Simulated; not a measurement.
A structure of arsenene on arsenene (facing As atop As, which symmetry holds and which is mostly a maximum against sliding; arsenene a predicted or substrate-bound sheet, here free) off equilibrium:

```xyz
4
Lattice="3.5718 0.0000 0.0000 -1.7859 3.0933 0.0000 0.0000 0.0000 24.1500" Properties=species:S:1:pos:R:3 pbc="T T T"
As     0.0000     2.0622     9.0000
As     1.7859     1.0311    10.4000
As     1.7859     1.0311    13.7500
As     0.0000     0.0000    15.1500
```

All values below come from PBE (plane waves to 420 eV, PAW). Spin–orbit coupling is left out. Its k-point mesh 9×9×1, Fermi–Dirac width 0.01 eV. A dipole correction is on.

Problem. What forces act on the atoms (eV/Å, in the order given)?

Solution. 
```tsv
atom	Fx	Fy	Fz
As1	0.000	0.000	-0.107
As2	0.000	0.000	-0.275
As3	0.000	0.000	0.275
As4	0.000	0.000	0.107
```
